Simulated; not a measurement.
# How far PBE and r2SCAN part for WC, tensor shear ε_xy = +2.23 %

The reference is WC (space group P-6m2, No. 187; a = 2.9226 Å, c = 2.8464 Å; relaxed with 0.1 eV smearing). Axes: x lies along a and z along c of the hexagonal cell.

(Cell as relaxed with PBE.)

Levels (PAW, earlier PAW set): PBE (420 eV, scalar-relativistic without spin-orbit coupling); r2SCAN (500 eV, no spin-orbit coupling).

Each level relaxes its own structure.

| base | PBE | r2SCAN |
|---|---|---|
| volume per atom | 10.53 Å³ | 10.42 Å³ |
| lattice parameter a | 2.923 Å | 2.913 Å |
| band gap | zero | zero |

Now apply this change: a pure shear with ε_xy = ε_yx = 0.0223; the atoms relax in the strained cell.

```csv
quantity,PBE,r2SCAN
energy relative to the base (free energy F),+15 meV/atom,___
"pressure (mean of the normal stresses, compression positive)",0.4 GPa,___
shortest interatomic distance,2.192 Å,___
```

Task: What does r2SCAN give?

Result: 
- energy relative to the base (free energy F), r2SCAN: +16 meV/atom
- pressure (mean of the normal stresses, compression positive), r2SCAN: 0.4 GPa
- shortest interatomic distance, r2SCAN: 2.184 Å

PBE's energy relative to the base lies 0.7 meV/atom below r2SCAN's; PBE's shortest interatomic distance lies 0.008 Å above r2SCAN's (0.4 %); the two agree on the pressure. Neither level is exact; r2SCAN is the comparison here, not a measurement.

Stability against distortions was not tested. All final runs are without spin polarisation.
